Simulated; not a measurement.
The parent structure is TiC in the rock salt structure (space group Fm-3m, No. 225; a = 4.3285 Å).

The other end (x = 1) is TiOs in the rock salt structure (space group Fm-3m, No. 225; a hypothetical phase, not in the database extracts checked): 16.46 Å³/atom, gap zero; this end may not be an ambient phase.

Computed with r2SCAN (PAW, scalar-relativistic without spin-orbit coupling), earlier PAW set.

For the base:

The volume per atom is 10.14 Å³.

Perturbation: a fraction x = 0.75 of the C sites is given to Os, ordered in a cell of 8 atoms (starting symmetry I4/mmm) and fully relaxed.

Starting cell:

```xyz
8
Lattice="0.0000 -4.9191 0.0000 0.0000 0.0000 -4.9191 4.9191 2.4596 2.4596" Properties=species:S:1:pos:R:3 pbc="T T T"
Os     0.0000     0.0000     0.0000
C      0.0000    -2.4596    -2.4596
Os     2.4596    -2.4596     0.0000
Os     2.4596     0.0000    -2.4596
Ti     2.4596    -2.4596    -2.4596
Ti     2.4596     0.0000     0.0000
Ti     0.0000    -2.4596    -4.9191
Ti     0.0000     0.0000    -2.4596
```

What happens to the mixing energy?

The mixing energy amounts to +0.15 eV/atom (to 0.01 eV only: unlike meshes or grids) (against an end that may be hypothetical).

What happens to the volume per atom?

The volume per atom grows by 5.187 Å³ (10.14 Å³ → 15.32 Å³).

Each cell is one ordered arrangement of few atoms, which overstates ordering effects compared with a random alloy. Spin-orbit coupling, missing from the scalar runs, can matter with Os. No phonon test of stability was made. All final runs are without spin polarisation.
